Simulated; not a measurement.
# A computed series for BaTiO3: pressure series

Start from BaTiO3 in the cubic perovskite structure (space group Pm-3m, No. 221).

```xyz
5
Lattice="3.9699 0.0000 0.0000 0.0000 3.9699 0.0000 0.0000 0.0000 3.9699" Properties=species:S:1:pos:R:3 pbc="T T T"
Ba     0.0000     0.0000     0.0000
Ti     1.9849     1.9849     1.9849
O      0.0000     1.9849     1.9849
O      1.9849     1.9849     0.0000
O      1.9849     0.0000     1.9849
```

Cell and atoms are relaxed at each pressure.

Level of theory: PBEsol/PAW, no spin-orbit coupling.

Computed cases, in order: pressure −2 GPa; pressure −1 GPa; 0 GPa (base); pressure 1.8 GPa; pressure 4.2 GPa; pressure 9 GPa; pressure 18 GPa; pressure 45 GPa; pressure 60 GPa.

Problem. Between which two neighbouring cases does the gap turn between direct and indirect?

Solution. Between pressure 9 GPa (1.91 eV, indirect, R → Γ) and pressure 18 GPa (1.94 eV, direct at Γ). The whole series: pressure −2 GPa: 1.79 eV, indirect, R → Γ; pressure −1 GPa: 1.80 eV, indirect, R → Γ; 0 GPa (base): 1.82 eV, indirect, R → Γ; pressure 1.8 GPa: 1.84 eV, indirect, R → Γ; pressure 4.2 GPa: 1.86 eV, indirect, R → Γ; pressure 9 GPa: 1.91 eV, indirect, R → Γ; pressure 18 GPa: 1.94 eV, direct at Γ; pressure 45 GPa: 1.95 eV, direct at Γ; pressure 60 GPa: 1.93 eV, direct at Γ.

Load acts through the strain it causes; cell and atoms are relaxed under it. No phonon test of stability was made. Competing high-pressure phases were not computed. All final runs are without spin polarisation. Many cubic perovskites are stable only at high temperature; tilts and polar distortions were not tested. This is not the structure that BaTiO3 has at room temperature and ambient pressure.
